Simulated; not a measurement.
A set of cells, compared by their density of states at the Fermi level.

Cell A: Be (hcp, P6₃/mmc), 2 atoms in the cell, k-point mesh 30×30×16 on the run's own vectors.
```yaml
crystal:
  lattice:
    - [2.26415, 0.00000, 0.00000]
    - [-1.13207, 1.96081, 0.00000]
    - [0.00000, 0.00000, 3.56256]
  atoms:
    - { symbol: Be, position: [0.33333, 0.66667, 0.75000] }
    - { symbol: Be, position: [0.66667, 0.33333, 0.25000] }
```

Cell B: Be (bcc, Im-3m), 1 atom in the cell; this is a structure built by hand that this text hasn't matched to a measured one, k-point mesh 32×32×32 on the run's own vectors.
```
Be
1.0
   -1.25031     1.25031     1.25031
    1.25031    -1.25031     1.25031
    1.25031     1.25031    -1.25031
Be
1
Direct
  0.00000   0.00000   0.00000
```

All numbers come from an electronic-structure code, plane waves with PAW, its PAW set soft_1, cutoff 500 eV. The structures are at rest with PBE; other levels are single points on them. Neutral cells; Fermi-Dirac smearing of at most 0.10 eV in the solids, energies taken to zero width. The lattices are those relaxed with PBE, so at other levels the solids can be strained. A dispersion term ran beside these levels; it doesn't touch the electrons. Both spins, broadened by a Gaussian of 0.2 eV on the run's mesh.

Q: What does r2SCAN give for the density of states at the Fermi level of each cell (states/eV per atom)?

A: 
```json
[
 {"system": "A", "r2SCAN": "0.05"},
 {"system": "B", "r2SCAN": "0.13"}
]
```

With r2SCAN the value of B exceeds that of A by 0.08 states/eV per atom.
